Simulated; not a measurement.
An input (PBE (PAW, spin-orbit coupling left out)):

Input:
```yaml
crystal:
  lattice:
    - [4.0042380452, 0, 0]
    - [2.0021190226, 3.4677718699, 0]
    - [2.0021190226, -1.1559239566, 3.3410985077]
  atoms:
    - { symbol: As, position: [0.5, 0.75, 0.25] }
    - { symbol: Ga, position: [0, 0, 0] }
basis: { ecutwfc: 420, ecutrho_ratio: 4, xc_grid: 2, fft_grid_basis: typed }
kpoints: { mp_grid: { grid: [10, 10, 10] } }
hamiltonian:
  xc: pbe
  dispersion: none
  pseudopotentials: { kind: paw }
scf: { occupations: { method: fermi_dirac, width: 0.05 } }
relax: { f_tol: 0.005, max_steps: 50, cell: { stress_tol: 0.01, fix: [a, b, gamma] } }
output: { forces: true, stress: true }
checkpoint: { write: state.ck, write_every: 1000 }
```

Which symmetry and how many k-points will the program report, and about how many plane waves at Γ?

Space group R3m (ITA 160) with 6 operations, k-points 116 of 1000, and 917 plane waves at Γ.

And the final pressure?

1.48 GPa (compression positive).

The cells carry an imposed strain or load. Whether these cells are dynamically stable was not tested. The cell was made from GaAs in the zinc blende structure (space group F-43m, No. 216) by this change: biaxial strain −1.44 %, plane normal [111], relaxed out of plane.
